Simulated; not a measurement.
Starting structure for the (111)B surface of zinc-blende CdTe, Te-terminated, F on every top atom (bottom of the slab: 2 H on 4 bottom sites).

```yaml
crystal:
  lattice:
    - [9.36209, 0.00000, 0.00000]
    - [-4.68105, 8.10781, 0.00000]
    - [0.00000, 0.00000, 32.50000]
  atoms:
    - { symbol: Cd, position: [0.33333, 0.16667, 0.30674] }
    - { symbol: Cd, position: [0.83333, 0.16667, 0.30674] }
    - { symbol: Cd, position: [0.33333, 0.66667, 0.30674] }
    - { symbol: Cd, position: [0.83333, 0.66667, 0.30674] }
    - { symbol: Te, position: [0.16667, 0.33333, 0.33614] }
    - { symbol: Te, position: [0.66667, 0.33333, 0.33614] }
    - { symbol: Te, position: [0.16667, 0.83333, 0.33614] }
    - { symbol: Te, position: [0.66667, 0.83333, 0.33614] }
    - { symbol: Cd, position: [0.16667, 0.33333, 0.42435] }
    - { symbol: Cd, position: [0.66667, 0.33333, 0.42435] }
    - { symbol: Cd, position: [0.16667, 0.83333, 0.42435] }
    - { symbol: Cd, position: [0.66667, 0.83333, 0.42435] }
    - { symbol: Te, position: [0.00000, 0.00000, 0.45375] }
    - { symbol: Te, position: [0.50000, 0.00000, 0.45375] }
    - { symbol: Te, position: [0.00000, 0.50000, 0.45375] }
    - { symbol: Te, position: [0.50000, 0.50000, 0.45375] }
    - { symbol: Cd, position: [0.00000, 0.00000, 0.54195] }
    - { symbol: Cd, position: [0.50000, 0.00000, 0.54195] }
    - { symbol: Cd, position: [0.00000, 0.50000, 0.54195] }
    - { symbol: Cd, position: [0.50000, 0.50000, 0.54195] }
    - { symbol: Te, position: [0.33333, 0.16667, 0.57135] }
    - { symbol: Te, position: [0.83333, 0.16667, 0.57135] }
    - { symbol: Te, position: [0.33333, 0.66667, 0.57135] }
    - { symbol: Te, position: [0.83333, 0.66667, 0.57135] }
    - { symbol: Cd, position: [0.33333, 0.16667, 0.65955] }
    - { symbol: Cd, position: [0.83333, 0.16667, 0.65955] }
    - { symbol: Cd, position: [0.33333, 0.66667, 0.65955] }
    - { symbol: Cd, position: [0.83333, 0.66667, 0.65955] }
    - { symbol: Te, position: [0.16667, 0.33333, 0.68895] }
    - { symbol: Te, position: [0.66667, 0.33333, 0.68895] }
    - { symbol: Te, position: [0.16667, 0.83333, 0.68895] }
    - { symbol: Te, position: [0.66667, 0.83333, 0.68895] }
    - { symbol: H, position: [0.33333, 0.16667, 0.25105] }
    - { symbol: H, position: [0.83333, 0.66667, 0.25105] }
    - { symbol: F, position: [0.16667, 0.33333, 0.74895] }
    - { symbol: F, position: [0.66667, 0.33333, 0.74895] }
    - { symbol: F, position: [0.16667, 0.83333, 0.74895] }
    - { symbol: F, position: [0.66667, 0.83333, 0.74895] }
```

Method: PBE (plane waves to 420 eV, PAW).

Model: 38-atom slab, 16.2 Å thick at the start with caps and adatoms, 3x3x1 mesh, Fermi-Dirac 0.025 eV, dipole correction, 8 atoms held, the rest relaxed; symmetry of the start imposed; no spin, no spin-orbit, no U. Held atoms (counted from 1): 9, 10, 11, 12, 13, 14, 15, 16.

Which atoms move most when this structure relaxes, how far, and what energy is gained?

the energy falls by 1.34 eV; 2 Te–Te bonds formed; 2 Cd–Te bonds broke; the F atoms, level at the start, end at two heights 1.5 Å apart. It is one candidate, not shown to be the stable structure of the face. Moves over a fifth of the largest (Å, atoms counted from 1):

```json
[
 {"atom": "F36", "Δx": "2.33", "Δy": "-1.35", "Δz": "0.62"},
 {"atom": "F37", "Δx": "2.33", "Δy": "-1.35", "Δz": "0.62"},
 {"atom": "Te30", "Δx": "1.57", "Δy": "-0.91", "Δz": "0.79"},
 {"atom": "Te31", "Δx": "1.57", "Δy": "-0.91", "Δz": "0.79"},
 {"atom": "Cd25", "Δx": "1.53", "Δy": "-0.88", "Δz": "0.76"},
 {"atom": "Cd28", "Δx": "1.53", "Δy": "-0.88", "Δz": "0.76"},
 {"atom": "Te29", "Δx": "1.35", "Δy": "-0.78", "Δz": "-0.83"},
 {"atom": "Te32", "Δx": "1.35", "Δy": "-0.78", "Δz": "-0.83"},
 {"atom": "Cd26", "Δx": "1.04", "Δy": "-0.60", "Δz": "-0.23"},
 {"atom": "Cd27", "Δx": "1.04", "Δy": "-0.60", "Δz": "-0.23"},
 {"atom": "F35", "Δx": "0.69", "Δy": "-0.40", "Δz": "-0.90"},
 {"atom": "F38", "Δx": "0.69", "Δy": "-0.40", "Δz": "-0.90"},
 {"atom": "Cd2", "Δx": "-0.03", "Δy": "0.02", "Δz": "0.72"},
 {"atom": "Cd3", "Δx": "-0.03", "Δy": "0.02", "Δz": "0.72"}
]
```

Path of the relaxation:

| step | E − E_final (eV) |
|---|---|
| 1 | 1.336 |
| 5 | 0.381 |
| 10 | 0.213 |
| 14 | 0.155 |
| 20 | 0.066 |
| 24 | 0.020 |
| 29 | 0.012 |
| 34 | 0.000 |
